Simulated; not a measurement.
Effect of biaxial strain −2.08 %, plane normal [111], relaxed out of plane on Be2C

Take Be2C (space group Fm-3m, No. 225; a = 4.328 Å) as the base. Axes: x, y, z lie along the cube axes.

Modification: compressive biaxial strain of 2.08 % in the plane normal to [111], as in epitaxy on a mismatched substrate; the out-of-plane cell vector and the atoms relax.

Level of theory: DFT with PBE, PAW potentials and a 420 eV plane-wave cutoff, spin-orbit coupling left out. Γ-centred 13×13×13 mesh, Fermi–Dirac width 0.05 eV.

```csv
quantity,base,changed,shift
volume per atom,6.76 Å³,6.52 Å³,-0.24 Å³
space group,Fm-3m (No. 225),R-3m (No. 166),–
shortest interatomic distance,3.542 bohr,3.477 bohr,-0.065 bohr
energy relative to the base (free energy F),0 meV/atom,+10 meV/atom,+10 meV/atom
"pressure (mean of the normal stresses, compression positive)",-0.1 kbar,79.2 kbar,+79.3 kbar
band gap (an upper bound: an edge found on the path is not a true extremum; the changed cell),1.17 eV,1.14 eV,-0.03 eV
out-of-plane strain,–,+0.62 %,–
ratio −ε⊥/ε∥,–,0.30,–
mean in-plane stress (compression positive),–,+11.9 GPa,–
```

Final structure (turned so that z lies along the plane normal):

```yaml
crystal:
  lattice:
    - [2.99705, 0.00000, 0.00000]
    - [1.49852, 2.59552, 0.00000]
    - [1.49852, -0.86517, 2.51446]
  atoms:
    - { symbol: Be, position: [0.49911, 0.25044, 0.75133] }
    - { symbol: Be, position: [0.50089, 0.74956, 0.24867] }
    - { symbol: C, position: [0.00000, 0.00000, 0.00000] }
```

Cost of the whole job for the changed cell (relaxation, final SCF and bands): very roughly 30 core-seconds.

Stability against distortions was not tested.
